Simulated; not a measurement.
BeTe under load (space group R3m), PBEsol with spin-orbit coupling, rigid bands. Condition of this run: uniaxial stress along [111] of 1 GPa (compression positive) (the target of the relaxation). Band gap 1.49 eV, N_c = 2.37e19 cm⁻³ and N_v = 6.29e18 cm⁻³ at 300 K, conductivity masses of 0.362 mₑ (electrons) and 0.365 mₑ (holes). Take k_BT = 0.02585 eV.

Q: A film of it is 8 nm thick. Estimate the confinement energies in an infinite well.

A: ħ²π²/(2m t²) = 0.376 eV·nm²/(m/mₑ × t²) gives 16.2 meV for electrons and 16.1 meV for holes, so the gap would widen to about 1.52 eV. Finite barriers and nonparabolic bands lower this, and with several valleys or bands the heaviest mass along the normal sets the lowest level, not this average.

Q: Find the intrinsic carrier density and the intrinsic Fermi level.

A: n_i = √(N_c N_v) exp(−E_g/2k_BT) = 1.22e19 × exp(−28.82) = 3.7e6 cm⁻³. The level lies (k_BT/2) ln(N_v/N_c) = -17 meV from mid-gap (positive towards the conduction band). Each 0.1 eV added to the gap lowers n_i by a factor of 6.9.

Q: What thermal injection velocity √(2k_BT/πm) limits a ballistic channel?

A: 8.94e6 cm/s for electrons and 8.91e6 cm/s for holes, a ratio of √(m_h/m_e) = 1.00, for dilute carriers.

Rigid bands with the computed gap; masses take one relaxation time for all states.
